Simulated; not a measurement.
**The (115) surface of silicon, from a spin-polarised start, 2 pairs of surface atoms bonded, H on both atoms of one pair (paired Si at depth 0.0 Å) alone (bottom of the slab: built like the top, H on every dangling bond, free)**

Computed with PBE (plane waves to 420 eV, PAW).

Set-up: 56 atoms, 15.2 Å thick at the start with caps and adatoms; mesh 4x3x1; 0.025 eV smearing; dipole correction on; 8 atoms held, the rest relaxed; no symmetry held; spin-polarised from one start with parallel moments (other orders not tried), ending with about 2.0 μB a cell; orders that need a larger cell were not tried, no spin-orbit, no U. In PBE it lies 0.41 eV a 1x1 cell over the lowest computed structure of the same composition (2 pairs of surface atoms bonded, H on both atoms of one pair (paired Si at depth 1.1 Å) alone).

```
Item                                                               Value
-----------------------------------------------  -----------------------
gap of the slab on its k-mesh                                    0.33 eV
highest filled level below the top vacuum level                  4.71 eV
energy released by relaxation                                    2.22 eV
magnetic moment of the cell                                      2.00 μB
cost                                             roughly 50 core-minutes
```
